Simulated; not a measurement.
CdS (P6_3mc), PBE with spin-orbit coupling, rigid bands: Condition of this run: uniaxial stress along c of 3.2 GPa (compression positive) (the target of the relaxation). band gap 1.26 eV, N_c = 1.37e18 cm⁻³ and N_v = 2.77e19 cm⁻³ at 300 K, conductivity masses along y (a = (4.21, 0.00, 0.00) Å; b = (-2.10, 3.64, 0.00) Å; c = (0.00, 0.00, 6.32) Å) of 0.147 mₑ (electrons) and 1.56 mₑ (holes). Take k_BT = 0.02585 eV.

**Question.** What thermal injection velocity √(2k_BT/πm) limits a ballistic channel along the direction named?

**Answer.** 1.40e7 cm/s for electrons and 4.31e6 cm/s for holes, a ratio of √(m_h/m_e) = 3.26, for dilute carriers.

**Question.** Find the intrinsic carrier density and the intrinsic Fermi level.

**Answer.** n_i = √(N_c N_v) exp(−E_g/2k_BT) = 6.16e18 × exp(−24.37) = 1.6e8 cm⁻³. The level lies (k_BT/2) ln(N_v/N_c) = 39 meV from mid-gap (positive towards the conduction band). Each 0.1 eV added to the gap lowers n_i by a factor of 6.9.

**Question.** A film of it is 8 nm thick, with its normal along the direction named. Estimate the confinement energies in an infinite well.

**Answer.** ħ²π²/(2m t²) = 0.376 eV·nm²/(m/mₑ × t²) gives 40.0 meV for electrons and 3.77 meV for holes, so the gap would widen to about 1.30 eV. Finite barriers and nonparabolic bands lower this, and with several valleys or bands the heaviest mass along the normal sets the lowest level, not this average.

Rigid, parabolic bands with the computed gap; masses take one relaxation time for all states. Geometry: cell and atoms relaxed with PBEsol.
